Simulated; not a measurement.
For HfO2 (Pnma, No. 62, 12 atoms in the cell; start mp-741; a measured phase of this formula has another space group), PBE-D3(BJ) (plane waves, PAW) gives:

```
Property                    Result
------------------  --------------
volume per atom       9.98 Å³/atom
cohesive energy       7.80 eV/atom
formation enthalpy  -3.428 eV/atom
```

Task: What does r²SCAN+rVV10 (PAW) give for the same quantities?

Result: 
- equilibrium volume per atom: 9.82 Å³/atom (decreases by 1.6 %)
- cohesive energy: 7.90 eV/atom (increases by 0.10 eV/atom)
- formation enthalpy: -3.775 eV/atom (moves by -0.347 eV/atom)

Changes are worked out from the printed values.

Unless a cell is named, each level is at its own relaxed cell (PBE-D3(BJ) 9.98, r²SCAN+rVV10 9.82 Å³/atom).

Levels without +SOC leave out spin–orbit coupling, which shifts energies and cells of such heavy elements.

Caveats: the relaxation could not lower the start's symmetry, so the cell can be a saddle point above a distorted one (PBE-D3(BJ), r²SCAN+rVV10). The program's density-functional and Hartree–Fock values are scalar-relativistic unless marked +SOC, with PAW data made under PBE.

A start named mp-… is a Materials Project structure, which need not be a measured phase.

The program is an electronic-structure code.
